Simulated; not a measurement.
# Ru, response to strain

Base system: Ru in the hcp (Mg type) structure (space group P6_3/mmc, No. 194; a = 2.6756 Å, c = 4.2237 Å; relaxed with 0.1 eV smearing). Axes: x lies along a and z along c of the hexagonal cell.

Strains are applied to the cell and any free atomic positions relax.

The values are results of LDA (PAW; 420 eV plane waves; scalar-relativistic without spin-orbit coupling), not measurements.

Candidates:
(a) uniaxial strain ε_xx = +0.50 %
(b) uniaxial strain ε_xx = +2.50 %
(c) uniaxial strain ε_xx = −2.00 %
(d) uniaxial strain ε_xx = −3.00 %

Notes on the quantities. energy relative to the base: free energy F.

Problem. Order them by energy relative to the base, lowest first.

Solution. (a) uniaxial strain ε_xx = +0.50 % (+0.7 meV/atom), (c) uniaxial strain ε_xx = −2.00 % (+11 meV/atom), (b) uniaxial strain ε_xx = +2.50 % (+16 meV/atom), (d) uniaxial strain ε_xx = −3.00 % (+26 meV/atom)

Stability against distortions was not tested. All final runs are without spin polarisation.
